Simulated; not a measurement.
Al2O3 (C2/m, No. 12, 10 atoms in the cell; start mp-7048; a measured phase of this formula has another space group), treated with PBE0 (PAW).

Run with plane-wave cutoff 460 eV, 8×8×4 k mesh (along the axes of the cell as run), Fermi–Dirac smearing 0.01 eV, scalar-relativistic PAW data made under PBE.

Cell (relaxed with PBEsol):

```xyz
10
Lattice="5.9054 -1.4596 -0.0019 5.9054 1.4596 -0.0019 -1.3683 0.0000 5.4668" Properties=species:S:1:pos:R:3 pbc="T T T"
Al    10.4590     0.0000     1.1098
Al    -0.0164     0.0000     4.3531
Al     7.3374     0.0000     1.7331
Al     3.1052     0.0000     3.7298
O      8.6831     0.0000     4.8633
O      1.7595     0.0000     0.5996
O      4.9469     0.0000     4.0606
O      5.4957     0.0000     1.4023
O      1.2721     0.0000     3.0927
O      9.1705     0.0000     2.3703
```

Problem. Give the computed band gap and smallest direct gap on the k points sampled.

Solution. 
- band gap: 7.23 eV (on the SCF k mesh) (indirect)
- smallest direct gap on the k points sampled: 7.54 eV

Note: cell and atoms aren't relaxed at this level (largest force component 0.13 eV/Å, pressure -2.4 GPa).

The computed numbers hold no vibrational or temperature effects.

It cost very roughly 8 core-minutes of CPU time.

A start named mp-… is a Materials Project structure, which need not be a measured phase.

The program is an electronic-structure code.
